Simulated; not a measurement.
Starting geometry of a relaxation of a model of amorphous In12Sn6Zn6O36, as a machine-learned potential (CHGNet) left it. It is a model cell: composition and starting density were chosen by hand, and all elements were melted together.

```xyz
60
Lattice="9.3033 0.0000 0.0000 0.0000 9.3033 0.0000 0.0000 0.0000 9.3033" Properties=species:S:1:pos:R:3 pbc="T T T"
In     3.5667     0.9605     8.1991
In     0.7688     2.8892     0.1189
In     9.1870     4.1590     6.4554
In     2.2219     6.2721     1.2460
In     7.3016     2.0341     1.7772
In     0.1938     8.9948     1.6589
In     4.4437     4.1687     1.8280
In     1.5493     3.0083     3.1525
In     6.3342     3.7420     8.0856
In     1.2552     0.7249     5.9017
In     8.2306     7.3424     5.4511
In     7.6421     1.5844     4.8705
Sn     8.0375     6.3597     9.1880
Sn     4.9218     7.3747     8.9443
Sn     7.0232     0.5665     7.9349
Sn     3.2958     0.3384     2.4575
Sn     4.6642     8.7189     5.2217
Sn     1.7825     7.0991     6.9075
Zn     7.9112     4.6592     3.0540
Zn     4.8366     2.8328     4.6440
Zn     3.1157     4.2916     7.6795
Zn     5.8314     5.3806     5.4078
Zn     5.9754     7.1953     2.6603
Zn     2.9536     5.6397     4.5107
O      1.8132     5.0596     6.2900
O      7.4524     6.1886     1.9198
O      4.8143     4.0907     6.5733
O      5.6215     1.2096     5.4533
O      6.1936     3.6031     0.9013
O      1.5990     1.3652     1.6216
O      6.8777     8.2320     9.2617
O      0.8829     7.9624     5.2174
O      6.7867     3.0234     3.6040
O      1.8963     5.0802     3.0313
O      8.0337     0.3958     3.0010
O      4.9771     8.7726     3.1662
O      9.0320     6.6931     7.3305
O      2.6579     4.1619     0.4412
O      8.1866     0.0538     6.3614
O      6.2149     7.2793     4.9056
O      7.9616     5.2074     5.0331
O      2.0177     2.3999     7.6641
O      5.0718     8.6926     7.3140
O      4.5142     6.3585     1.4246
O      8.6682     4.3827     8.6173
O      1.9238     9.0180     7.6165
O      3.0752     6.5148     8.4381
O      3.4918     7.0963     5.6512
O      6.2460     5.8968     8.2371
O      8.4631     1.1859     0.1072
O      9.0853     3.3639     2.0146
O      2.0034     8.0861     2.4261
O      0.4268     7.2137     0.5588
O      5.5035     1.7819     8.4258
O      7.6980     2.6006     6.8636
O      4.0144     9.0817     0.5603
O      2.9928     0.5757     4.6614
O      4.6516     4.7531     3.9081
O      0.4512     2.4526     4.9533
O      3.7161     2.3972     2.8714
```

All values below come from PBE, scalar-relativistic without spin-orbit coupling (plane waves to 420 eV, PAW). Sampling: the zone centre alone; Fermi-Dirac width 0.02 eV; no spin polarisation. The cell may change its volume, not its shape.

Cut-offs for bonds: In-In 3.12 Å, In-Sn 3.09 Å, In-Zn 2.90 Å, In-O 2.68 Å, Sn-Sn 3.06 Å, Sn-Zn 2.87 Å, Sn-O 2.64 Å, Zn-Zn 2.68 Å, Zn-O 2.58 Å, O-O 1.58 Å. Two cations that share two anions don't count as bonded, nor two that share one unless they lie closer than In-In 3.04 Å, In-Sn 3.01 Å, In-Zn 2.82 Å, Sn-Sn 2.97 Å, Sn-Zn 2.79 Å, Zn-Zn 2.61 Å.

Q: What does the relaxation do?

A: The energy falls by 5 meV/atom in 12 steps, and the largest force component goes from 0.31 to 0.016 eV/Å. Self-consistency was reached. The volume changes by +0.5 %, to 809.5 Å³ (the energy change holds a step of up to some meV/atom where a fresh plane-wave basis is taken at the new cell). Stress components of up to 2.3 GPa stay. Mean coordination at one set of cut-offs (metal atoms count anions alone where O, N, F or Cl are present): In 5.42 to 5.33, Sn 6.00 to 6.00, Zn 4.33 to 4.33, O 3.53 to 3.50.

Q: Which 12 atoms move most, and how (Å, apart from the cell's own change and a common shift)?

A: 
| atom | dx | dy | dz |
|---|---|---|---|
| Zn22 | -0.62 | 0.25 | 0.20 |
| Zn24 | -0.28 | 0.18 | -0.07 |
| In10 | -0.05 | -0.21 | -0.25 |
| O41 | 0.23 | -0.04 | -0.04 |
| O58 | -0.22 | -0.02 | 0.05 |
| O42 | 0.14 | 0.08 | 0.15 |
| O46 | 0.06 | 0.04 | -0.20 |
| O32 | -0.01 | -0.21 | -0.06 |
| O34 | -0.21 | 0.02 | 0.03 |
| In11 | -0.05 | -0.14 | 0.07 |
| O38 | 0.00 | 0.08 | 0.12 |
| O39 | -0.06 | -0.06 | -0.11 |
